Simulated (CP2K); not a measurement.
## Short convergence ladders for HfSb4Mo (Cm, 6 atoms in the cell)

```
CELL_PARAMETERS angstrom
      5.44783     0.00000     0.00000
      4.22606     3.43791     0.00000
     -3.91942    -1.39289     7.28913
ATOMIC_POSITIONS crystal
  Hf 0.15417 0.15417 0.19762
  Sb 0.85895 0.85895 0.47690
  Sb 0.15648 0.15648 0.54617
  Sb 0.39566 0.39566 0.09418
  Sb 0.59104 0.59104 0.88389
  Mo 0.84752 0.84752 0.80810
```

Base method: PBEsol, GPW, DZVP-MOLOPT-SR-GTH basis, GTH-PBE potentials (GTH_POTENTIALS) in CP2K 2026.2.

Base settings: CUTOFF = 500 Ry; REL_CUTOFF = 50 Ry; SMEAR/METHOD = GAUSSIAN; SIGMA = 0.136 eV; KPOINTS/SCHEME = MONKHORST-PACK 3 3 2; GAMMA_CENTERED = T; XC_FUNCTIONAL = PBE:PBESOL; Hf/BASIS_SET = DZVP-MOLOPT-SR-GTH-q12; Hf/POTENTIAL = GTH-PBE-q12; Sb/BASIS_SET = DZVP-MOLOPT-SR-GTH-q5.

Core times come from one kind of shared machine, to one figure; runs under 30 s give none.

**The setting basis**

Level: DFT PBEsol, GPW, GTH-PBE potentials. The MOLOPT-SR sets ran with the potentials of the file GTH_POTENTIALS, the MOLOPT-PBE sets with those of POTENTIAL_UZH, so steps between the two families may also hold a change of potential.

Moved along: Hf/BASIS_SET, Sb/BASIS_SET, Mo/BASIS_SET, and with the family of sets the potential file.

The second cell is the first with its lattice scaled by 0.98.

The mesh stays at the base's, so the ladder's end is converged at best in this setting alone.

The sets are ordered by size and need not be nested.

Only quantities that move along the ladder and can be compared are tabulated.

```tsv
basis (functions)	energy of the compressed cell less the first (meV/atom)	pressure (GPa)	largest difference of a force vector from the last step's (eV/Å)	core time / last (rough)
SZV-MOLOPT-SR-GTH-q12; SZV-MOLOPT-SR-GTH-q14; SZV-MOLOPT-SR-GTH-q5 (36)	56.73	2.79	0.674	0.4
DZVP-MOLOPT-PBE-GTH-q12; DZVP-MOLOPT-PBE-GTH-q14; DZVP-MOLOPT-PBE-GTH-q5 (104)	60.06	3.27	0.116	0.6
DZVP-MOLOPT-SR-GTH-q12; DZVP-MOLOPT-SR-GTH-q14; DZVP-MOLOPT-SR-GTH-q5 (104)	53.35	2.51	0.033	0.6
TZVP-MOLOPT-PBE-GTH-q12; TZVP-MOLOPT-PBE-GTH-q14; TZVP-MOLOPT-PBE-GTH-q5 (138)	53.47	2.53	0.048	0.7
TZV2P-MOLOPT-PBE-GTH-q12; TZV2P-MOLOPT-PBE-GTH-q14; TZV2P-MOLOPT-PBE-GTH-q5 (200)	48.62	2.00	0.000	1
```

Coarsest basis (functions) that holds the energy of the compressed cell less the first within 2 meV/atom: not settled: the last two steps still differ by 4.8 meV/atom, over half the tolerance, so the ladder does not show it.

Coarsest basis (functions) that holds the pressure within 1 GPa: not settled: the last two steps still differ by 0.53 GPa, over half the tolerance, so the ladder does not show it.

Coarsest basis (functions) that holds the forces within 0.02 eV/Å: not settled: the last two steps still differ by 0.048 eV/Å, over half the tolerance, so the ladder does not show it.

**The setting rel cutoff**

The mesh stays at the base's, so the ladder's end is converged at best in this setting alone.

Only quantities that move along the ladder and can be compared are tabulated.

```tsv
REL_CUTOFF	free energy less the last step's (meV/atom)	core time / last (rough)
20 Ry	1.86	0.5
30 Ry	0.06	0.7
40 Ry	-0.01	0.9
60 Ry	0.00	1
```

Coarsest REL_CUTOFF that holds the free energy within 1 meV/atom of the last step, with all finer ones: 30 Ry; the step before is off by 1.9 meV/atom.

**The cutoff of the density grid**

The mesh stays at the base's, so the ladder's end is converged at best in this setting alone.

Only quantities that move along the ladder and can be compared are tabulated.

| CUTOFF | largest difference of a force vector from the last step's (eV/Å) | core time / last (rough) |
|---|---|---|
| 180 Ry | 0.033 | 1 |
| 220 Ry | 0.017 | 1.0 |
| 280 Ry | 0.010 | 1 |
| 500 Ry | 0.000 | 1 |

Coarsest CUTOFF that holds the forces within 0.02 eV/Å: not settled: the last two steps still differ by 0.010 eV/Å, over half the tolerance, so the ladder does not show it.

On the base run: the starting cell comes from a database of computed structures (which also holds hypothetical and non-ambient phases and stackings), without a prior relaxation at this level. Its lattice was rescaled by up to half a per cent. One atom was moved a little off its site on purpose. Spin polarisation is off. Values carry the incompleteness of an atom-centred basis. The potentials were made for another functional than the one used. Without a gap this mesh is coarse (it stands for a supercell whose shortest vector is 11 Å).

Left out of this page: 1 run of the series unsound by tests on forces, stress, charge or solver warnings.
